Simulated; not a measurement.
Worked example: self-consistent single point of a (001) slab of ZrC (cut from a parent of space group no. 225; 8 atoms in the cell) in the unnamed code.

Computed with PBE (plane waves, PAW; the unnamed code).

The change in words: vacuum of 6 angstrom (first run: 14 Å). Reference geometry:
```yaml
crystal:
  lattice:
    - [3.33337, 0.00000, 0.00000]
    - [-3.33337, 3.33337, 0.00000]
    - [0.00000, 0.00000, 21.07120]
  atoms:
    - { symbol: C, position: [0.00000, 0.50000, 0.44407] }
    - { symbol: C, position: [0.00000, 0.00000, 0.33221] }
    - { symbol: C, position: [0.00000, 0.50000, 0.66779] }
    - { symbol: C, position: [0.00000, 0.00000, 0.55593] }
    - { symbol: Zr, position: [0.00000, 0.00000, 0.44407] }
    - { symbol: Zr, position: [0.00000, 0.50000, 0.33221] }
    - { symbol: Zr, position: [0.00000, 0.00000, 0.66779] }
    - { symbol: Zr, position: [0.00000, 0.50000, 0.55593] }
```

Reference input (self-consistent single point, DFT, PBE, plane waves, default PAW files): basis.ecutwfc = 30.9 Ry; kpoints.mp_grid.grid = 13 13 1; hamiltonian.xc = pbe; hamiltonian.pseudopotentials = {kind: paw} (the program's default PAW files); scf.occupations.method = fermi_dirac; scf.occupations.width = 0.0073 Ry. This run's input differs from it in these lines:

Unnamed-code input:
```diff
@@ -5,12 +5,12 @@
     - [-3.333372, 3.333372, 0.000000]
-    - [0.000000, 0.000000, 21.071198]
+    - [0.000000, 0.000000, 13.071199]
   atoms:
-    - { symbol: C, position: [1.000000, 0.500000, 0.444071] }
-    - { symbol: C, position: [0.000000, 0.000000, 0.332207] }
-    - { symbol: C, position: [1.000000, 0.500000, 0.667793] }
-    - { symbol: C, position: [0.000000, 0.000000, 0.555929] }
-    - { symbol: Zr, position: [0.000000, 0.000000, 0.444071] }
-    - { symbol: Zr, position: [1.000000, 0.500000, 0.332207] }
-    - { symbol: Zr, position: [0.000000, 0.000000, 0.667793] }
-    - { symbol: Zr, position: [1.000000, 0.500000, 0.555929] }
+    - { symbol: C, position: [1.000000, 0.500000, 0.409841] }
+    - { symbol: C, position: [0.000000, 0.000000, 0.229512] }
+    - { symbol: C, position: [1.000000, 0.500000, 0.770488] }
+    - { symbol: C, position: [0.000000, 0.000000, 0.590159] }
+    - { symbol: Zr, position: [0.000000, 0.000000, 0.409841] }
+    - { symbol: Zr, position: [1.000000, 0.500000, 0.229512] }
+    - { symbol: Zr, position: [0.000000, 0.000000, 0.770488] }
+    - { symbol: Zr, position: [1.000000, 0.500000, 0.590159] }
 basis:
```

Output (repeated stretches shortened):

```
SCF iter   1: F=—  HF=-17743.626928 eV  |F-HF|=—  |Δ(HF+E_count)|=         —  Δρ=3.19e-3  dr2=9.29e-2  ethr=1.77e-3  ⟨swp⟩=6.0  Hψ=4702  notcnv=0
all-band conjugate gradients solve this SCF's bands
preconditioner: auto → LDOS
SCF iter   2: F=—  HF=-17743.628940 eV  |F-HF|=—  |Δ(HF+E_count)|=   2.01e-3  Δρ=3.27e-3  dr2=1.08e-1  ethr=1.45e-4  ⟨swp⟩=2.1  Hψ=1998  notcnv=0  defer=12
   [... lines left out ...]
SCF iter   4: F=—  HF=-17743.616577 eV  |F-HF|=—  |Δ(HF+E_count)|=   4.30e-4  Δρ=2.55e-4  dr2=1.68e-4  ethr=4.47e-6  ⟨swp⟩=2.0  Hψ=1534  notcnv=0  defer=12
SCF iter   5: F=—  HF=-17743.616549 eV  |F-HF|=—  |Δ(HF+E_count)|=   2.75e-5  Δρ=4.42e-5  dr2=3.37e-6  ethr=2.62e-7  ⟨swp⟩=2.0  Hψ=1540  notcnv=0  defer=12
SCF iter   6: F=—  HF=-17743.616616 eV  |F-HF|=—  |Δ(HF+E_count)|=   6.63e-5  Δρ=1.72e-5  dr2=7.12e-7  ethr=5.26e-9  ⟨swp⟩=2.3  Hψ=1931  notcnv=0  defer=6
SCF iter   7: F=-17743.616616 eV  HF=-17743.616616 eV  |F-HF|=1.04e-8  |Δ(HF+E_count)|=   4.10e-8  Δρ=5.09e-6  dr2=2.52e-8  ethr=1.56e-10  ⟨swp⟩=6.2  Hψ=5192  notcnv=0
SCF 1 converged in 7 iterations: F = -17743.616616 eV  dr2 = 2.52e-8
Free energy (F): -17743.616616 eV
Internal energy: -17743.571446 eV  (E = F + TS)
E sigma→0 (E₀):  -17743.594031 eV
Entropy (-TS):   -0.045170 eV (-5.646 meV/atom)
Fermi energy:    9.718330 eV
--- Forces (eV/Å), atoms counted from 1 ---
  atom   1  C      0.00000000     0.00000000    -0.54791692
  atom   2  C      0.00000000     0.00000000    -0.45989528
  atom   3  C      0.00000000     0.00000000     0.45989528
  atom   4  C      0.00000000     0.00000000     0.54791692
  atom   5  Zr     0.00000000     0.00000000     0.06594563
  atom   6  Zr     0.00000000     0.00000000     1.23492941
  atom   7  Zr     0.00000000     0.00000000    -1.23492941
  atom   8  Zr     0.00000000     0.00000000    -0.06594563
--- Stress (GPa, compression-positive) ---
       -5.815417       0.000000       0.000000
        0.000000      -5.815417       0.000000
        0.000000       0.000000      -4.578527
  P = ⅓ Tr σ = -5.4031 GPa (-54.031 kbar)
  The stress holds the Pulay correction. Without it, at fixed plane waves, as pw.x and ABINIT print it: P = -5.5443 GPa
```

The run converged in 7 iterations. Against the reference run the free energy goes up by 2.9 meV/atom and the largest force goes from 1.160 to 1.235 eV/Å.

The starting cell has typed, rounded lattice constants, without a prior relaxation at this level. The slab is cut from that crystal, and its faces are unrelaxed. Its lattice was rescaled by up to half a per cent. Spin polarisation is off, though cut faces can carry moments; the slab shows no gap. Forces in this geometry exceed 1 eV/Å.
